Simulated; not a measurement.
A stack in vacuum: Al-slab (√7×√7) on SnS2 (2×2), started at antiparallel, shifted by (2/3,1/3) (SnS2 octahedral (1T); layers strained to one cell); the local minimum reached from a spacing of 2.9 Å, and another start can end elsewhere.

Calculation: PBE+D3(BJ) (plane waves to 420 eV, PAW). No spin–orbit coupling. Its k-point mesh 5×5×1, Fermi–Dirac width 0.05 eV. A dipole correction is on.

Question: Predict its spacing, binding and work functions.

Answer: The gap between facing atomic planes is 0.97 Å. The step of the vacuum level across the stack (top less bottom) comes out as -1.86 eV, the in-plane strain of Al-slab against the same thin slab relaxed alone comes out as +0.4 % and the interaction energy of the frozen layers comes out as -398.4 meV/Å². The interaction energy without the D3 term at this geometry comes out as -363.1 meV/Å² and the work functions of the lower and upper faces comes out as 5.83 and 3.97 eV. The estimate of the barrier from a rigid shift of the sheet's edges is withheld, since binding this strong or this close can mix the sheet's bands with the metal's and the work function of the Al slab alone, frozen as in the stack, comes out as 4.17 eV on the face that was towards SnS2. The layers have bonded chemically, and the SnS2 layer alone, frozen as distorted in the stack, has no band gap left, so the Schottky–Mott rule gives no meaningful barrier here.
